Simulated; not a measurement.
A 96-atom cell of Mg on the Si site in 4H silicon carbide, charge −1, off equilibrium (a step of a relaxation). These are PBE, PAW (plane waves to 420 eV) values and carry that method's errors. 2×2×2 shifted k-points, spin-polarised from a moment of 1 μB. The relaxation began from the geometry relaxed at the charge before, with small random moves. Other starts of this defect can end lower.

```
96
Lattice="9.282 0.000 0.000 0.000 10.718 0.000 0.000 0.000 10.129" Properties=species:S:1:pos:R:3 pbc="T T T"
Mg    -0.018     0.015     5.055
Si    -0.003    -0.006    10.127
Si     0.007     1.824     2.526
Si     0.009     3.566     7.589
Si     1.536     0.887     7.624
Si     1.538     2.707     5.053
Si     1.554     2.681    10.127
Si     1.548     4.465     2.535
C      0.003    -0.010     1.919
C     -0.024    -0.018     7.150
C      0.006     1.981     4.367
C      0.001     3.568     9.502
C      1.560     0.905     9.521
C      1.554     2.688     1.878
C      1.537     2.686     6.960
C      1.564     4.488     4.438
Si     0.002     5.369     5.053
Si    -0.001     5.353    10.127
Si    -0.005     7.142     2.528
Si    -0.019     8.966     7.618
Si     1.542     6.256     7.586
Si     1.556     8.050     5.059
Si     1.543     8.028    10.130
Si     1.542     9.817     2.525
C     -0.002     5.354     1.895
C      0.001     5.361     6.957
C     -0.001     7.137     4.432
C     -0.004     8.906     9.534
C      1.545     6.245     9.497
C      1.546     8.021     1.892
C      1.553     8.032     6.967
C      1.716     9.712     4.376
Si     3.086     0.000     5.079
Si     3.097     0.006    10.132
Si     3.092     1.790     2.525
Si     3.094     3.574     7.587
Si     4.651     0.896     7.591
Si     4.633     2.673     5.054
Si     4.641     2.680    10.117
Si     4.639     4.464     2.528
C      3.104     0.009     1.890
C      3.078     0.000     6.961
C      3.089     1.796     4.438
C      3.098     3.576     9.491
C      4.644     0.895     9.491
C      4.637     2.682     1.890
C      4.638     2.682     6.956
C      4.641     4.450     4.430
Si     3.104     5.363     5.062
Si     3.094     5.360    10.122
Si     3.095     7.144     2.533
Si     3.078     8.929     7.594
Si     4.639     6.260     7.593
Si     4.637     8.047     5.061
Si     4.637     8.046    10.127
Si     4.643     9.832     2.544
C      3.097     5.357     1.889
C      3.095     5.361     6.961
C      3.119     7.117     4.431
C      3.086     8.933     9.502
C      4.638     6.262     9.499
C      4.641     8.045     1.900
C      4.638     8.040     6.965
C      4.644     9.840     4.447
Si     6.176    -0.003     5.064
Si     6.184     0.003    10.130
Si     6.185     1.788     2.527
Si     6.193     3.571     7.588
Si     7.750     0.881     7.608
Si     7.749     2.701     5.035
Si     7.728     2.682    10.126
Si     7.731     4.467     2.531
C      6.176     0.005     1.889
C      6.194     0.009     6.958
C      6.187     1.786     4.422
C      6.180     3.581     9.493
C      7.717     0.904     9.530
C      7.722     2.694     1.878
C      7.736     2.680     6.976
C      7.715     4.498     4.433
Si     6.173     5.360     5.061
Si     6.184     5.360    10.123
Si     6.183     7.143     2.535
Si     6.196     8.926     7.595
Si     7.732     6.250     7.587
Si     7.711     8.039     5.053
Si     7.735     8.027    10.131
Si     7.715     9.822     2.542
C      6.180     5.359     1.893
C      6.184     5.361     6.958
C      6.160     7.123     4.437
C      6.189     8.935     9.500
C      7.733     6.243     9.496
C      7.731     8.016     1.885
C      7.725     8.042     6.962
C      7.572     9.724     4.350
```

### Question
Which atoms (counted from 1) feel the largest forces, and how much energy is released by the end of this relaxation?

### Answer

```csv
atom,Fx,Fy,Fz,size (eV/Å)
C10,0.69,0.59,-0.18,0.92
Si22,0.05,-0.82,0.20,0.85
Si20,0.29,-0.77,0.13,0.84
C32,0.11,0.56,-0.42,0.71
```
Relaxation lowers the energy by 0.13 eV.
